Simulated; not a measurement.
## K: Li interstitial (started 2.63 Å from the nearest host atom)
The reference is a 12-atom supercell of K in the bcc (W type) structure (space group Im-3m, No. 229; a = 5.2124 Å) at its relaxed geometry.

The change: a neutral Li interstitial (started 2.63 Å from the nearest host atom), atoms relaxed at fixed cell.

Calculations: plane-wave PAW DFT at the PBEsol level (unnamed code 420 eV), spin-orbit coupling left out, earlier PAW set. k-mesh 4×4×3 (Γ-centred); smearing 0.05 eV (Fermi–Dirac).

- Pressure: 0.2 GPa (base 0.0 GPa)
- Final site of the added atom: 7 K at 3.51–4.00 Å

Final structure:

```
CELL_PARAMETERS angstrom
     -5.21236     5.21236     5.21236
      5.21236    -5.21236     5.21236
      7.81855     7.81855    -2.60618
ATOMIC_POSITIONS crystal
  K  0.04981 0.95730 0.94003
  K  0.00597 0.47147 0.00980
  K  0.56486 0.90276 0.02155
  K  0.48461 0.37561 0.01568
  K  0.33665 0.51034 0.34931
  K  0.16572 0.20382 0.62486
  K  0.31293 0.97279 0.31334
  K  0.17583 0.69832 0.66040
  K  0.77783 0.33698 0.37015
  K  0.65410 0.09082 0.68429
  K  0.81308 0.81747 0.35182
  K  0.65437 0.59051 0.69634
  Li 0.00425 0.15515 0.21243
```

The cell is small, so the values are those of an ordered compound at a high defect concentration; dilute-limit values will differ. The Li atom started at a general position, so the starting cell had no symmetry (space group P1) to hold it on a symmetric site. The defect cell is not spin-polarised.
